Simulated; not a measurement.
Start of a relaxation of Ga(P,Bi) alloy cell BiGa16P15 (zinc blende start), prepared with a machine-learned potential:

```
CELL_PARAMETERS angstrom
     -5.54984     5.54984     5.54984
      5.54984    -5.54984     5.54984
      5.54984     5.54984    -5.54984
ATOMIC_POSITIONS crystal
  Ga 0.00195 0.25195 0.75536
  Ga 0.99464 0.49659 0.49659
  Ga 0.00195 0.75536 0.25195
  Ga 0.25341 0.00000 0.74805
  Ga 0.03344 0.00000 0.00000
  Ga 0.24659 0.24464 0.49659
  Ga 0.24659 0.49659 0.24464
  Ga 0.46656 0.71657 0.71657
  Ga 0.25341 0.74805 0.00000
  Ga 0.49805 0.00000 0.50341
  Ga 0.50536 0.25195 0.25195
  Ga 0.75000 0.50341 0.74805
  Ga 0.49805 0.50341 0.00000
  Ga 0.75000 0.74805 0.50341
  Ga 0.75000 0.00000 0.28343
  Ga 0.75000 0.28343 0.00000
  P  0.25000 0.50000 0.00000
  P  0.24073 0.74624 0.74624
  P  0.25000 0.00000 0.50000
  P  0.49449 0.25376 0.00000
  P  0.25927 0.25551 0.25551
  P  0.49624 0.49073 0.74624
  P  0.49624 0.74624 0.49073
  Bi 0.75000 0.00000 0.00000
  P  0.49449 0.00000 0.25376
  P  0.75000 0.25376 0.74449
  P  0.75000 0.50000 0.50000
  P  0.00376 0.74449 0.00000
  P  0.75000 0.74449 0.25376
  P  0.00376 0.00000 0.74449
  P  0.00551 0.25551 0.50927
  P  0.00551 0.50927 0.25551
```

The numbers are results of PBE (plane waves to 420 eV, PAW), not measurements. Scalar-relativistic, without spin–orbit coupling. Its k-point mesh 3×3×3, Fermi–Dirac width 0.01 eV.

Held fixed: nothing of the cell; free forces relaxed under 0.03 eV/Å.

What does it relax into, and how much energy is released?

The energy falls by 0.155 eV, and the end has space group I-43m, which the start had and the run cannot lower.

```
CELL_PARAMETERS angstrom
     -5.56086     5.56086     5.56086
      5.56086    -5.56086     5.56086
      5.56086     5.56086    -5.56086
ATOMIC_POSITIONS crystal
  Ga 0.00234 0.25234 0.75400
  Ga 0.99600 0.49834 0.49834
  Ga 0.00234 0.75400 0.25234
  Ga 0.25166 0.00000 0.74766
  Ga 0.02489 0.00000 0.00000
  Ga 0.24834 0.24600 0.49834
  Ga 0.24834 0.49834 0.24600
  Ga 0.47511 0.72511 0.72511
  Ga 0.25166 0.74766 0.00000
  Ga 0.49766 0.00000 0.50166
  Ga 0.50400 0.25234 0.25234
  Ga 0.75000 0.50166 0.74766
  Ga 0.49766 0.50166 0.00000
  Ga 0.75000 0.74766 0.50166
  Ga 0.75000 0.00000 0.27489
  Ga 0.75000 0.27489 0.00000
  P  0.25000 0.50000 0.00000
  P  0.24305 0.74620 0.74620
  P  0.25000 0.00000 0.50000
  P  0.49685 0.25380 0.00000
  P  0.25695 0.25315 0.25315
  P  0.49620 0.49305 0.74620
  P  0.49620 0.74620 0.49305
  Bi 0.75000 0.00000 0.00000
  P  0.49685 0.00000 0.25380
  P  0.75000 0.25380 0.74685
  P  0.75000 0.50000 0.50000
  P  0.00380 0.74685 0.00000
  P  0.75000 0.74685 0.25380
  P  0.00380 0.00000 0.74685
  P  0.00315 0.25315 0.50695
  P  0.00315 0.50695 0.25315
```
